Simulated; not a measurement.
The parent structure is BaTiO₃ (space group P4mm, No. 99; a = 3.955 Å, c = 4.044 Å). Axes: x, y, z lie along a, b, c of the conventional cell.

Computed with PBEsol (PAW; 420 eV plane waves; no spin-orbit coupling).

Strains are applied to the cell and any free atomic positions relax; under biaxial strain the out-of-plane vector relaxes too; under stress the whole cell relaxes.

One change was made to it. Results:

The energy rises by 11 meV/atom; the band gap decreases by 0.09 eV to 1.76 eV.

Question: What was done to the base?
A) uniaxial stress, 8 GPa compression along z
B) isotropic strain −2.90 %
C) biaxial strain −1.04 %, plane normal [001], relaxed out of plane
D) strain tensor (xx, yy, zz, yz, xz, xy) = (−0.49, −1.67, −1.70, −1.49, −2.47, +1.41) %
E) biaxial strain −1.40 %, plane normal [001], relaxed out of plane

Answer: A, uniaxial stress, 8 GPa compression along z. For comparison, the band gap in the other runs: biaxial strain −1.40 %, plane normal [001], relaxed out of plane gives 1.88 eV; biaxial strain −1.04 %, plane normal [001], relaxed out of plane gives 1.87 eV; strain tensor (xx, yy, zz, yz, xz, xy) = (−0.49, −1.67, −1.70, −1.49, −2.47, +1.41) % gives 1.97 eV; isotropic strain −2.90 % gives 1.96 eV.

Under the 8 GPa load the polar off-centring along z vanishes and the cell becomes centrosymmetric (P4/mmm). Symmetry kept the atoms from moving off-centre in the plane, which such compression favours, so the true state under this load may be polar in the plane, with another gap and a lower energy. Beyond what the load breaks, stability against distortions was not tested. The final runs are not spin-polarised.
